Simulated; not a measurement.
Consider a (001) superlattice of 1 double layers of CdS and 7 of CdSe (both in the zinc blende type), in-plane lattice that of CdSe; the cell holds Cd8S1Se7 (CdS and CdSe held in this type, which need not be the stable form).

Method: PBE (plane waves to 420 eV, PAW). No spin–orbit coupling; PBE gaps are too small against experiment. Its k-point mesh 6×6×1, Fermi–Dirac width 0.01 eV.

Predict its period and gap.


```
Item                                                                                   Result
----------------------------------------------------------------------  ---------------------
period                                                                                24.44 Å
in-plane lattice vector                                                               4.382 Å
strain of bulk CdS held on this lattice, in plane and along the normal  +4.57 %, then -6.76 %
PBE gap of the superlattice over the mesh and listed points off it                    0.53 eV
```
